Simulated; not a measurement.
**Effect of tensor shear ε_xy = +0.86 % on Na**

Start from Na in the bcc (W type) structure (space group Im-3m, No. 229; a = 4.199 Å; relaxed with 0.1 eV smearing). Axes: x, y, z lie along the cube axes.

It is then changed as follows: a pure shear with ε_xy = ε_yx = 0.0086; the atoms relax in the strained cell.

Method: PBE, spin-orbit coupling left out. Γ-centred 22×22×22 mesh, Fermi–Dirac width 0.1 eV.

```csv
quantity,base,changed,shift
space group,Im-3m (No. 229),Fmmm (No. 69),–
shortest interatomic distance,3.637 Å,3.616 Å,-0.021 Å
energy relative to the base (free energy F),0 meV/atom,+0.2 meV/atom,+0.2 meV/atom
"pressure (mean of the normal stresses, compression positive)",0.0 GPa,0.0 GPa,0.0 GPa
band gap,zero,zero,–
"stress (xx, yy, zz, yz, xz, xy; compression positive)",–,"(0.0, 0.0, 0.0, 0.0, 0.0, -0.1) GPa",–
```

No phonon test of stability was made.
